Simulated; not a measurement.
These are PBE (plane waves to 420 eV, PAW) values and carry that method's errors.

Planar average of the electrostatic potential across the slab, in eV from the Fermi level, for F on the 1x1 (111) surface of fcc Ir, one in a 2x1 cell, started at the site 'hollow Ir-Ir-Ir over Ir at depth 2.2 Å':

(z (Å), V (eV)): (5.49, 5.54); (5.78, 5.54); (6.07, 5.54); (6.36, 5.53); (6.64, 5.52); (6.93, 5.50); (7.22, 5.45); (7.51, 5.34); (7.80, 5.09); (8.09, 4.55); (8.38, 3.34); (8.67, 0.64); (8.96, -6.08); (9.24, -15.71); (9.53, -22.66); (9.82, -23.38); (10.11, -17.56); (10.40, -8.45); (10.69, -2.33); (10.98, -3.35); (11.27, -11.02); (11.56, -19.81); (11.84, -24.29); (12.13, -22.07); (12.42, -14.34); (12.71, -5.44); (13.00, -1.77); (13.29, -4.99); (13.58, -13.74); (13.87, -21.71); (14.16, -24.38); (14.44, -20.36); (14.73, -11.78); (15.02, -3.91); (15.31, -2.62); (15.60, -8.55); (15.89, -17.51); (16.18, -23.38); (16.47, -22.82); (16.76, -16.10); (17.04, -6.66); (17.33, 0.24); (17.62, 2.80); (17.91, 1.98); (18.20, 1.56); (18.49, 2.71); (18.78, 5.30); (19.07, 7.15); (19.36, 7.44); (19.64, 7.54); (19.93, 7.57); (20.22, 7.58); (20.51, 7.58); (20.80, 7.58); (21.09, 7.58); (21.38, 7.58); (21.67, 7.58); (21.96, 7.58); (22.24, 7.58); (22.53, 7.58)

Set-up: 9 atoms, 6.6 Å thick at the start under the adsorbate (thin: gaps and levels are the slab's own); mesh 6x12x1; 0.1 eV smearing; dipole correction on; 4 atoms held, the rest relaxed; held to the start's symmetry, so lower structures may exist; no spin, no spin-orbit, no U, no dispersion correction. In the relaxation F left the hollow and ended on top of a single Ir atom, 1.93 Å from it; the potential is that of this atop site. In PBE it is, or lies within 0.03 eV of, the lowest of the starts that converged.

### Question
The surface cell has an area of 12.98 Å². What dipole along the normal does the step between the two vacuum levels imply?

### Answer
the top vacuum level lies 2.04 eV above the bottom one; p = −ε₀ A ΔV (ε₀ = 0.005526 e/(V·Å)) gives -0.15 e·Å a cell.
